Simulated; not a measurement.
SnTe: point defects

Consider an 8-atom supercell of SnTe in the rock salt structure (space group Fm-3m, No. 225) at its relaxed geometry.

```
SnTe
1.0
   -6.40926     0.00000     0.00000
    0.00000     0.00000     6.40926
    0.00000     6.40926     0.00000
Te Sn
4 4
Direct
  0.00000   0.00000   0.00000
  0.50000   0.00000   0.50000
  0.50000   0.50000   0.00000
  0.00000   0.50000   0.50000
  0.50000   0.50000   0.50000
  0.00000   0.50000   0.00000
  0.00000   0.00000   0.50000
  0.50000   0.00000   0.00000
```

One neutral defect a cell, atoms relaxed at fixed cell.

Calculations: PBE, spin-orbit coupling left out, earlier PAW set.

```csv
change,largest displacement of a host atom from its site in the perfect cell,pressure
perfect supercell,–,0.0 GPa
"C on a Te site, symmetric start",0.00 Å,-3.7 GPa
Sn vacancy,1.15 Å,-0.4 GPa
O on a Te site,1.04 Å,0.29 GPa
H interstitial (started 2.78 Å from the nearest host atom),0.59 Å,0.6 GPa
```

In so small a cell the defect repeats every few ångströms: this is an ordered compound, not a dilute defect. Defects with a symmetric start kept the site's symmetry and may sit on a saddle; the others started slightly shaken. All final runs are without spin polarisation.
